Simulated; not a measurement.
A structure of Cu 3C slid on a slip plane off equilibrium:

```xyz
9
Lattice="2.5662 0.0000 0.0000 -1.2831 2.2224 0.0000 0.5132 0.0000 18.8577" Properties=species:S:1:pos:R:3 pbc="T T T"
Cu     0.0000     0.0000     0.0000
Cu     0.0000     1.4816     2.0953
Cu     0.0000     2.9632     4.1906
Cu     0.0000     0.0000     6.2859
Cu     0.0000     1.4816     8.3812
Cu     0.0000     2.9632    10.4765
Cu     0.0000     0.0000    12.5718
Cu     0.0000     1.4816    14.6671
Cu     0.0000     2.9632    16.7624
```

All values below come from PBE (plane waves to 420 eV, PAW). Spin–orbit coupling is left out. Its k-point mesh 21×21×3, Fermi–Dirac width 0.05 eV.

### Question
What forces act on the atoms (eV/Å, in the order given)?

### Answer
```
atom      Fx      Fy      Fz
----  ------  ------  ------
Cu1   -0.308  -0.219   0.340
Cu2    0.002  -0.003   0.013
Cu3    0.000   0.000   0.001
Cu4   -0.001   0.000   0.000
Cu5    0.000   0.000   0.000
Cu6    0.001   0.000   0.000
Cu7    0.000   0.000  -0.001
Cu8   -0.002   0.003  -0.013
Cu9    0.308   0.219  -0.340
```
